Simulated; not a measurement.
# CuAu, response to strain

Base system: CuAu (space group P4/mmm, No. 123; a = 2.869 Å, c = 3.645 Å; relaxed with 0.1 eV smearing). Axes: x, y, z lie along a, b, c of the conventional cell.

Strains are applied to the cell and any free atomic positions relax; under biaxial strain the out-of-plane vector relaxes too.

Calculations: DFT with PBE, PAW potentials and a 420 eV plane-wave cutoff, scalar-relativistic without spin-orbit coupling.

Candidates:
(a) biaxial strain +1.50 %, plane normal [001], relaxed out of plane
(b) biaxial strain −1.00 %, plane normal [001], relaxed out of plane
(c) biaxial strain +0.50 %, plane normal [001], relaxed out of plane
(d) biaxial strain −0.50 %, plane normal [001], relaxed out of plane

Notes on the quantities. in-plane stress: mean in-plane stress (compression positive).

Question: Order them by in-plane stress, lowest first.

Answer: (a) biaxial strain +1.50 %, plane normal [001], relaxed out of plane (-0.5 GPa), (c) biaxial strain +0.50 %, plane normal [001], relaxed out of plane (-0.2 GPa), (d) biaxial strain −0.50 %, plane normal [001], relaxed out of plane (+0.3 GPa), (b) biaxial strain −1.00 %, plane normal [001], relaxed out of plane (+0.8 GPa)

No phonon test of stability was made. All final runs are without spin polarisation.
